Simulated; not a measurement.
**Effect of Mg interstitial (started 1.83 Å from the nearest host atom), symmetric start on MgS**

Start from a 24-atom supercell of MgS in the rock salt structure (space group Fm-3m, No. 225; a = 5.182 Å) at its relaxed geometry.

One thing is altered: a neutral Mg interstitial (started 1.83 Å from the nearest host atom), symmetric start, atoms relaxed at fixed cell.

Calculations: PBEsol (PAW; 420 eV plane waves; no SOC). Settings: 4×3×4 k-points, 0.01 eV Fermi–Dirac smearing.

| quantity | base | changed | shift |
|---|---|---|---|
| pressure | 0.0 GPa | 7.2 GPa | +7.2 GPa |
| gap of the supercell | 2.73 eV | zero | – |
| total moment of the cell | – | 0.2 μB | – |
| largest displacement of a host atom from its site in the perfect cell | – | 0.68 Å | – |
| final site of the added atom | – | 2 S at 2.22 Å, 4 more S within 3.14 Å | – |

Cost of the whole job for the changed cell (relaxation, final SCF and bands): roughly 13 core-minutes.

The cell is small, so the values are those of an ordered compound at a high defect concentration; dilute-limit values will differ. A case with no gap was solved on a k-mesh chosen for an insulator, which is coarse for it. The added Mg started midway between two neighbouring S atoms, not at the roomier cube-centre (tetrahedral) site usual for interstitials in rock salt, and kept its symmetry, so it may sit on a saddle; the shifts are those of this site. Starting moments died away, wholly or in part, for Mg interstitial (started 1.83 Å from the nearest host atom); another magnetic solution may exist. The defect cell is spin-polarised and ends with 0.2 μB, a fractional moment that hangs on the mesh and smearing.
